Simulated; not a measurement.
Consider the energy of configuration A over configuration B. The value is E(A) − E(B).

Cell A: a supercell of 64 sites of Si (diamond, Fd-3m) with N on a Si site (3 Si at 1.88 Å); an odd number of electrons; spin state with PBE: net moment 0.5 μB a cell, k-point mesh 2×2×2.
```yaml
crystal:
  lattice:
    - [10.93998, 0.00000, 0.00000]
    - [0.00000, 10.93998, 0.00000]
    - [0.00000, 0.00000, 10.93998]
  atoms:
    - { symbol: Si, position: [0.00157, 0.99843, 0.99843] }
    - { symbol: Si, position: [0.87397, 0.62345, 0.12603] }
    - { symbol: Si, position: [0.00117, 0.74734, 0.24971] }
    - { symbol: Si, position: [0.87441, 0.87444, 0.87444] }
    - { symbol: Si, position: [0.25266, 0.99883, 0.24971] }
    - { symbol: Si, position: [0.12369, 0.62571, 0.87631] }
    - { symbol: Si, position: [0.25060, 0.74940, 0.00050] }
    - { symbol: Si, position: [0.12556, 0.87444, 0.12559] }
    - { symbol: Si, position: [0.99944, 0.00056, 0.49809] }
    - { symbol: Si, position: [0.87632, 0.62344, 0.62344] }
    - { symbol: Si, position: [0.99950, 0.74940, 0.74940] }
    - { symbol: Si, position: [0.87235, 0.86843, 0.37487] }
    - { symbol: Si, position: [0.25060, 0.00050, 0.74940] }
    - { symbol: Si, position: [0.12786, 0.62326, 0.37450] }
    - { symbol: Si, position: [0.24880, 0.75120, 0.49990] }
    - { symbol: Si, position: [0.12369, 0.87631, 0.62571] }
    - { symbol: Si, position: [0.99944, 0.49809, 0.00056] }
    - { symbol: Si, position: [0.87697, 0.12303, 0.12303] }
    - { symbol: Si, position: [0.00452, 0.24760, 0.24760] }
    - { symbol: Si, position: [0.87235, 0.37487, 0.86843] }
    - { symbol: Si, position: [0.26193, 0.49906, 0.25751] }
    - { symbol: Si, position: [0.12556, 0.12559, 0.87444] }
    - { symbol: Si, position: [0.25266, 0.24971, 0.99883] }
    - { symbol: Si, position: [0.13157, 0.37487, 0.12765] }
    - { symbol: Si, position: [0.00168, 0.49817, 0.49817] }
    - { symbol: Si, position: [0.87397, 0.12603, 0.62345] }
    - { symbol: Si, position: [0.00117, 0.24971, 0.74734] }
    - { symbol: Si, position: [0.87869, 0.37175, 0.37175] }
    - { symbol: Si, position: [0.24880, 0.49990, 0.75120] }
    - { symbol: Si, position: [0.13157, 0.12765, 0.37487] }
    - { symbol: Si, position: [0.26193, 0.25751, 0.49906] }
    - { symbol: Si, position: [0.12786, 0.37450, 0.62326] }
    - { symbol: Si, position: [0.50191, 0.00056, 0.00056] }
    - { symbol: Si, position: [0.37656, 0.62344, 0.12368] }
    - { symbol: Si, position: [0.50094, 0.73807, 0.25751] }
    - { symbol: Si, position: [0.37429, 0.87631, 0.87631] }
    - { symbol: Si, position: [0.75240, 0.99548, 0.24760] }
    - { symbol: Si, position: [0.62550, 0.62326, 0.87214] }
    - { symbol: Si, position: [0.75029, 0.74734, 0.99883] }
    - { symbol: Si, position: [0.62513, 0.86843, 0.12765] }
    - { symbol: Si, position: [0.50183, 0.99832, 0.49817] }
    - { symbol: Si, position: [0.36771, 0.63229, 0.63229] }
    - { symbol: Si, position: [0.50010, 0.75120, 0.75120] }
    - { symbol: Si, position: [0.37674, 0.87214, 0.37450] }
    - { symbol: Si, position: [0.75029, 0.99883, 0.74734] }
    - { symbol: Si, position: [0.61257, 0.59478, 0.38743] }
    - { symbol: Si, position: [0.74249, 0.73807, 0.49906] }
    - { symbol: Si, position: [0.62550, 0.87214, 0.62326] }
    - { symbol: Si, position: [0.50183, 0.49817, 0.99832] }
    - { symbol: Si, position: [0.37655, 0.12603, 0.12603] }
    - { symbol: Si, position: [0.50440, 0.25055, 0.25055] }
    - { symbol: Si, position: [0.37674, 0.37450, 0.87214] }
    - { symbol: Si, position: [0.74945, 0.49560, 0.25055] }
    - { symbol: Si, position: [0.62513, 0.12765, 0.86843] }
    - { symbol: Si, position: [0.75240, 0.24760, 0.99548] }
    - { symbol: Si, position: [0.62825, 0.37175, 0.12131] }
    - { symbol: N, position: [0.52665, 0.47335, 0.47335] }
    - { symbol: Si, position: [0.37656, 0.12368, 0.62344] }
    - { symbol: Si, position: [0.50094, 0.25751, 0.73807] }
    - { symbol: Si, position: [0.40522, 0.38743, 0.38743] }
    - { symbol: Si, position: [0.74249, 0.49906, 0.73807] }
    - { symbol: Si, position: [0.62825, 0.12131, 0.37175] }
    - { symbol: Si, position: [0.74945, 0.25055, 0.49560] }
    - { symbol: Si, position: [0.61257, 0.38743, 0.59478] }
```

Cell B: a supercell of 64 sites of Si (diamond, Fd-3m) with N on a Si site (4 Si at 2.05 Å); an odd number of electrons; spin state with PBE: no moments, k-point mesh 2×2×2.
```yaml
crystal:
  lattice:
    - [10.93998, 0.00000, 0.00000]
    - [0.00000, 10.93998, 0.00000]
    - [0.00000, 0.00000, 10.93998]
  atoms:
    - { symbol: Si, position: [0.00000, 0.00000, 0.00000] }
    - { symbol: Si, position: [0.87210, 0.62476, 0.12790] }
    - { symbol: Si, position: [0.99952, 0.74984, 0.25016] }
    - { symbol: Si, position: [0.87510, 0.87510, 0.87510] }
    - { symbol: Si, position: [0.25016, 0.00048, 0.25016] }
    - { symbol: Si, position: [0.12790, 0.62476, 0.87210] }
    - { symbol: Si, position: [0.25016, 0.74984, 0.99952] }
    - { symbol: Si, position: [0.12490, 0.87510, 0.12490] }
    - { symbol: Si, position: [0.00000, 0.00000, 0.50000] }
    - { symbol: Si, position: [0.87477, 0.62515, 0.62515] }
    - { symbol: Si, position: [0.00048, 0.74984, 0.74984] }
    - { symbol: Si, position: [0.87210, 0.87210, 0.37524] }
    - { symbol: Si, position: [0.25016, 0.99952, 0.74984] }
    - { symbol: Si, position: [0.12523, 0.62515, 0.37485] }
    - { symbol: Si, position: [0.25614, 0.74386, 0.49926] }
    - { symbol: Si, position: [0.12790, 0.87210, 0.62476] }
    - { symbol: Si, position: [0.00000, 0.50000, 0.00000] }
    - { symbol: Si, position: [0.87510, 0.12490, 0.12490] }
    - { symbol: Si, position: [0.00048, 0.25016, 0.25016] }
    - { symbol: Si, position: [0.87210, 0.37524, 0.87210] }
    - { symbol: Si, position: [0.25614, 0.50074, 0.25614] }
    - { symbol: Si, position: [0.12490, 0.12490, 0.87510] }
    - { symbol: Si, position: [0.25016, 0.25016, 0.00048] }
    - { symbol: Si, position: [0.12790, 0.37524, 0.12790] }
    - { symbol: Si, position: [0.00000, 0.50000, 0.50000] }
    - { symbol: Si, position: [0.87210, 0.12790, 0.62476] }
    - { symbol: Si, position: [0.99952, 0.25016, 0.74984] }
    - { symbol: Si, position: [0.87477, 0.37485, 0.37485] }
    - { symbol: Si, position: [0.25614, 0.49926, 0.74386] }
    - { symbol: Si, position: [0.12790, 0.12790, 0.37524] }
    - { symbol: Si, position: [0.25614, 0.25614, 0.50074] }
    - { symbol: Si, position: [0.12523, 0.37485, 0.62515] }
    - { symbol: Si, position: [0.50000, 0.00000, 0.00000] }
    - { symbol: Si, position: [0.37485, 0.62515, 0.12523] }
    - { symbol: Si, position: [0.49926, 0.74386, 0.25614] }
    - { symbol: Si, position: [0.37524, 0.87210, 0.87210] }
    - { symbol: Si, position: [0.74984, 0.99952, 0.25016] }
    - { symbol: Si, position: [0.62515, 0.62515, 0.87477] }
    - { symbol: Si, position: [0.74984, 0.74984, 0.00048] }
    - { symbol: Si, position: [0.62476, 0.87210, 0.12790] }
    - { symbol: Si, position: [0.50000, 0.00000, 0.50000] }
    - { symbol: Si, position: [0.39163, 0.60837, 0.60837] }
    - { symbol: Si, position: [0.50074, 0.74386, 0.74386] }
    - { symbol: Si, position: [0.37485, 0.87477, 0.37485] }
    - { symbol: Si, position: [0.74984, 0.00048, 0.74984] }
    - { symbol: Si, position: [0.60837, 0.60837, 0.39163] }
    - { symbol: Si, position: [0.74386, 0.74386, 0.50074] }
    - { symbol: Si, position: [0.62515, 0.87477, 0.62515] }
    - { symbol: Si, position: [0.50000, 0.50000, 0.00000] }
    - { symbol: Si, position: [0.37524, 0.12790, 0.12790] }
    - { symbol: Si, position: [0.50074, 0.25614, 0.25614] }
    - { symbol: Si, position: [0.37485, 0.37485, 0.87477] }
    - { symbol: Si, position: [0.74386, 0.49926, 0.25614] }
    - { symbol: Si, position: [0.62476, 0.12790, 0.87210] }
    - { symbol: Si, position: [0.74984, 0.25016, 0.99952] }
    - { symbol: Si, position: [0.62515, 0.37485, 0.12523] }
    - { symbol: N, position: [0.50000, 0.50000, 0.50000] }
    - { symbol: Si, position: [0.37485, 0.12523, 0.62515] }
    - { symbol: Si, position: [0.49926, 0.25614, 0.74386] }
    - { symbol: Si, position: [0.39163, 0.39163, 0.39163] }
    - { symbol: Si, position: [0.74386, 0.50074, 0.74386] }
    - { symbol: Si, position: [0.62515, 0.12523, 0.37485] }
    - { symbol: Si, position: [0.74386, 0.25614, 0.49926] }
    - { symbol: Si, position: [0.60837, 0.39163, 0.60837] }
```

Computed with an electronic-structure code (plane waves, PAW), the program's default PAW set, cutoff 420 eV. The structures are at rest with PBE, within the held lattices; other levels are single points on them. Neutral cells; Fermi-Dirac smearing of at most 0.05 eV in the solids, energies taken to zero width. The lattices are those relaxed with PBE, so at other levels the solids can be strained, which adds to the spread. Larger cells are relaxed from a start prepared with the learned potential CHGNet till forces fall under 0.03 eV/Å, which some starts already meet. A dispersion term (D3(BJ), or D4 for r2SCAN) was computed beside these levels and is taken off wherever the name lacks it. Static lattices, no vibrational contributions. Cells are local rest points, mostly with their start's symmetry. No search over spin orders was made beyond those shown. Values are for these cell sizes and meshes: an isolated neutral centre with one unpaired electron would hold 1 μB, but here the odd electron is spread over partly filled levels (0.5 μB in A, none in B), so differences this small may change sign in larger cells. Cell A has symmetry R3m within 0.02 Å and got no random move, so less symmetric positions, which may lie lower, weren't tried. Cell B has symmetry P-43m within 0.02 Å and got no random move, so it may be a saddle point; of less symmetric positions, only cell A's is shown.

Levels: PBE, PBE+D3(BJ), LDA, PBEsol.

Problem. Which lies lower at each level?

Solution. too close to call: PBE (0.04), LDA (-0.01); A: PBE+D3(BJ) (-0.07); B: PBEsol (0.06) (values in eV; within 0.05 eV of zero counts as too close to call). The levels shown span 0.13 eV, from PBE+D3(BJ) (-0.07) to PBEsol (0.06). They disagree on the sign.

The program is a quantum-chemistry and plane-wave code.
